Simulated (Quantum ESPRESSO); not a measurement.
Effort and miss along a sweep of vacuum between outermost atoms (Å): the (001) slab of Na (cut from a parent of space group no. 229; 4 atoms in the cell)

```
CELL_PARAMETERS angstrom
      4.29432     0.00000     0.00000
      0.00000     4.29432     0.00000
      0.00000     0.00000    16.31210
ATOMIC_POSITIONS crystal
  Na 0.00000 0.00000 0.43550
  Na 0.50000 0.50000 0.30652
  Na 0.00000 0.00000 0.69348
  Na 0.50000 0.50000 0.56449
```

Method: PBE, GBRV 1.5 ultrasoft (PBE) pseudopotentials (plane waves; Quantum ESPRESSO).

Base settings: ecutwfc = 40 Ry; ecutrho = 200 Ry; occupations = smearing; smearing = fermi-dirac; degauss = 0.0099958 Ry; mixing_mode = local-TF; potentials = {Na: na_pbe_v1.5.uspp.F.UPF}; K_POINTS = automatic 6 6 1 0 0 0; conv_thr = 1e-09 Ry; mixing_beta = 0.4.

Misses are taken against the tightest run, 28.0, which need not be fully converged itself. The energy is the free energy per atom.

The count of work is k-points × plane waves × bands × iterations; it is no time, and leaves out set-up, grids and terms that scale otherwise. Core times come from one kind of shared machine and are given to one figure; runs under 30 s give none.

The starting cell comes from a database of computed structures (which also holds hypothetical and non-ambient phases and stackings), without a prior relaxation at this level. The slab is cut from that crystal, and its faces are unrelaxed. Its lattice was rescaled in the plane by a random factor within 2.5 % of one.

The runs (vacuum between outermost atoms (Å)): 3.0 | 4.0 | 5.0 | 6.0 | 8.0 | 10.0 | 12.0 | 15.0 | 18.0 | 22.0 | 28.0.

Problem. Which is the coarsest setting among those run that, with all tighter ones, holds the energy within 20 meV/atom of the reference, and what does it save?

Solution. 6.0, off by 14 meV/atom; it needs 0.26 of the reference's count of work and about 0.2 of the reference's time.

Problem. Which is the coarsest setting among those run that, with all tighter ones, holds the energy within 2 meV/atom of the reference, and what does it save?

Solution. 10.0, off by 0.87 meV/atom; it needs 0.37 of the reference's count of work and about 0.4 of the reference's time.

Problem. What does the step from 5.0 to 18.0 buy?

Solution. It takes the miss in the energy from 25 to 0.00 meV/atom, for 3.2 times the count of work and roughly 3 times the time.

```csv
vacuum between outermost atoms (Å),energy less reference (meV/atom),largest difference in the force on any atom (eV/Å),count of work / reference,core time / reference (rough)
3.0,-55.73,0.166,0.18,–
4.0,-41.81,0.160,0.22,–
5.0,-25.44,0.110,0.22,0.2
6.0,-13.65,0.062,0.26,0.2
8.0,-3.44,0.014,0.33,0.4
10.0,-0.87,0.004,0.37,0.4
12.0,-0.18,0.001,0.42,0.5
15.0,-0.01,0.000,0.52,0.6
18.0,0.00,0.001,0.71,0.7
22.0,0.00,0.001,0.82,0.9
28.0,0.00,0.000,1.0,1
```

Left out of this page: 1 run of the series outside the window shown, repeating another row's setting, or not comparable.
